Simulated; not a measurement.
# Relaxation of the atoms of a sheet of ZrS₂ (3 atoms in the cell) at several settings

```xyz
3
Lattice="3.7105 0.0000 0.0000 -1.8553 3.2134 0.0000 0.0000 0.0000 16.9473" Properties=species:S:1:pos:R:3 pbc="T T T"
Zr     0.0000     0.0000     8.4737
S      0.0000     2.1423     9.9473
S      1.8553     1.0711     7.0000
```

Base: PBE, PAW files. Its settings: basis.ecutwfc = 420 eV; kpoints.mp_grid.grid = 8 8 1; hamiltonian.xc = pbe; hamiltonian.pseudopotentials = {kind: paw} (the program's default PAW files); scf.occupations.method = gaussian; scf.occupations.width = 0.272 eV.

Each line gives the change from the base single point and the result:

- atoms moved at random; relax: default → atoms; relax.f_tol: default → 0.1 eV/Å: pressure averaged over the cell with its vacuum -0.22 GPa; largest force (vector length) 0.059 eV/Å; relaxation steps 3; free energy against the base single point -4.7 meV/atom.
- atoms moved at random; relax: default → atoms; relax.f_tol: default → 0.03 eV/Å: pressure averaged over the cell with its vacuum -0.23 GPa; largest force (vector length) 0.005 eV/Å; relaxation steps 4; free energy against the base single point -4.9 meV/atom.
- atoms moved at random; relax: default → atoms; relax.f_tol: default → 0.005 eV/Å: pressure averaged over the cell with its vacuum -0.23 GPa; relaxation steps 5; free energy against the base single point -4.9 meV/atom.

The starting cell was generated: these elements placed on a structure prototype, without a prior relaxation; it need not be a known phase or ordering of this composition. Its lattice was rescaled in the plane by a random factor within 2.5 % of one.

Keys are those of the program.
